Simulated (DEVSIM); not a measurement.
Structure: Schottky contact on n-type InP, at 300 K.

Layer 1 from the left is InP, thickness (μm) 14.0, Nd (cm⁻³) 1.7e15, τn (s) 6.2e-8, τp (s) 6.2e-8.

Left contact: Schottky, work function 5.38 eV, emission velocity 1.6e6 cm/s. Right contact: ohmic. Voltage is applied to the left contact. Recombination: SRH at mid-gap. Mobility is μmin + (μ − μmin)/(1 + (N/Nref)^α).

This is a model device: material constants are rounded textbook-type values typed into the input, and sizes, dopings and lifetimes were drawn at random. Values at 300 K.

InP: gap (eV) 1.344, affinity (eV) 4.38, permittivity 12.5, Nc (cm⁻³) 5.7e17, Nv (cm⁻³) 1.1e19, μn (cm²/Vs) 5200, μp (cm²/Vs) 170, μn,min 400, μp,min 10, Nref,n 3e17, Nref,p 4.9e17, αn 0.47, αp 0.62.

Model (solved in DEVSIM): 1D drift-diffusion, Boltzmann statistics, complete ionisation; no tunnelling, impact ionisation, image-force lowering or self-heating. Metal contacts follow the ideal Schottky-Mott rule: no Fermi-level pinning, no interface dipoles.

Question: What does the simulation give for the dark forward voltage at 100 A/cm², the largest field in the device at zero bias, the dark forward voltage at 1 A/cm², the potential step across the device at zero bias?

Answer: dark forward voltage at 100 A/cm² 0.922 V; largest field in the device at zero bias 20000 V/cm; dark forward voltage at 1 A/cm² 0.695 V; potential step across the device at zero bias 0.850 V.
